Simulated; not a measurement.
**IrGe$_{4}$ (space group P3_121, No. 152; a cell from a computed database, its experimental status unchecked)**

Space group P3₁21 (No. 152); a = b = 6.1994 Å, c = 7.7907 Å, α = β = 90.00°, γ = 120.00°

```
atom  site  symmetry       x       y       z
----  ----  --------  ------  ------  ------
Ge      3a       .2.  0.3813  0.3813  0.0000
Ge      3a       .2.  0.9175  0.9175  0.0000
Ge      6c         1  0.2207  0.4852  0.4481
Ir      3b       .2.  0.6846  0.6846  0.5000
```

Method: PBEsol (PAW, scalar-relativistic without spin-orbit coupling). Γ-centred 7×7×5 mesh, Fermi–Dirac width 0.05 eV.

- Volume per atom: 17.29 Å³
- Density: 9.27 g/cm³
- Band gap: zero
- Total energy: -5762.823 eV/atom (σ→0; compares only within this code and set-up)

Stability against distortions was not tested. The final runs are not spin-polarised. An odd electron count without spin: IrGe4.
